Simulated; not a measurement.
Defect migration in CaBr2 (P4_2/mnm, the rutile-type high-temperature phase, not the orthorhombic one stable at room temperature): Br vacancy, charge state +1. The step: one Br atom jumps into the vacancy from a nearby Br site; the atom moves 3.83 Å along (-0.46, -0.09, -0.48) of the unit cell; the moving atom starts with neighbours Ca at 2.90, Ca at 2.95, Ca at 2.97 Å and ends with Ca at 2.88, Ca at 2.94, Ca at 3.00 Å. DFT values are from the program (plane-wave PAW, 420 eV unless said) in a cell of 48 host sites, spin-restricted, static, with no finite-size correction. The charge state is imposed; whether it is stable for some Fermi level was not computed. Forms of the defect that were not tried may lie lower. For the PBE band: the saddle point's order was not checked.

```
Level                                                              Forward barrier (eV)  Cost of the band or of the saddle's single point
-----------------------------------------------------------------  --------------------  ------------------------------------------------
CHGNet universal potential (has no charge state), its own band                     0.29                                                 -
PBE, the Γ point alone, band relaxed                                               0.32            about 10 core-minutes (a rough figure)
PBE, a 2×2×2 k-point mesh shifted by half a step, same geometries                  0.37                     very roughly 2.3 core-minutes
r2SCAN at 500 eV, the Γ point alone, same geometries                         (withheld)                           roughly 70 core-seconds
HSE06, Γ point alone, same geometries                                              0.35                     around 5 core-minutes (rough)
```

Task: What belongs in the gaps?

Result: 
- r2SCAN at 500 eV, the Γ point alone, same geometries, Forward barrier (eV): 0.38

The program is an electronic-structure code.
